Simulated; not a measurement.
Take K in the bcc (W type) structure (space group Im-3m, No. 229; a = 5.3441 Å) as the base.

The other end (x = 1) is Rb in the bcc (W type) structure (space group Im-3m, No. 229): 94.96 Å³/atom, gap zero.

Computed with an electronic-structure code, r2SCAN, PAW, cutoff 500 eV, spin-orbit coupling left out.

Before the change:

* **Volume per atom**: 76.31 Å³

Now apply this change: Rb replaces 66.7 % of the K, ordered in a cell of 3 atoms (starting symmetry I4/mmm) and fully relaxed.

Tabulated Pauling electronegativity and covalent radius: K 0.82, 2.03 Å; Rb 0.82, 2.20 Å.

Starting cell:

```
CELL_PARAMETERS angstrom
      0.00000    -5.61987     0.00000
      0.00000     0.00000    -5.61987
      8.42980     2.80993     2.80993
ATOMIC_POSITIONS crystal
  K  0.00000 0.00000 0.00000
  Rb 0.33333 0.33333 0.66667
  Rb 0.66667 0.66667 0.33333
```

**Question.** What does the calculation give for the volume per atom after the change?

**Answer.** The volume per atom rises by 12.103 Å³, from 76.31 Å³ to 88.42 Å³.

Each cell is one ordered arrangement of few atoms, which overstates ordering effects compared with a random alloy. Whether these cells are dynamically stable was not tested.
